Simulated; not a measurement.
## Effective masses and thermopower of GaP under load (space group Imm2)

Given:

```
CELL_PARAMETERS angstrom
      0.01020     2.72905     2.71049
      2.72905     0.01020     2.71049
      2.73925     2.73925     0.00000
ATOMIC_POSITIONS crystal
  Ga 0.00053 0.00053 0.99947
  P  0.24947 0.24947 0.25053
```

These are PBEsol with spin-orbit coupling, rigid bands (plane waves, PAW) values and carry that method's errors. Condition of this run: uniaxial stress along [110] of -1 GPa (compression positive) (the target of the relaxation). How the cell was made: cell and atoms relaxed with PBEsol, then loaded as said.

```yaml
band_gap: 1.37 eV
electron conductivity mass (300 K, dilute): 0.26 (x), 0.26 (y), 0.91 (z) mₑ
hole conductivity mass (300 K, dilute): 0.47 (x), 0.47 (y), 0.45 (z) mₑ
effective density of states N_c (300 K): 1.6e19 cm⁻³
effective density of states N_v (300 K): 1.3e19 cm⁻³
density_of_states_mass_electrons: 0.75 mₑ
density_of_states_mass_holes: 0.65 mₑ
Seebeck coefficient, n-type 1e19 cm⁻³, 300 K: -310 μV/K
Seebeck coefficient, p-type 1e19 cm⁻³, 300 K: 308 μV/K
best p-type power factor at 300 K for τ = 10 fs (best axis; densities from 1e16 to 1e21 cm⁻³ tried, whether or not they can be reached): 14.6 μW/(cm·K²) at 3e20 cm⁻³
```

The masses are from the diagonal of the conductivity tensor along the Cartesian axes. Under this load x and y are not principal axes: electrons are lighter along [110] than along [1-10], and holes are heavier, which the equal x and y values hide. The Seebeck coefficients are means over x, y and z; the n-type one is -281 μV/K along x and y, and larger in size along z.

Rigid bands; masses and Seebeck coefficients take one relaxation time τ for all states and one kind of carrier; polarons and phonon drag are left out.
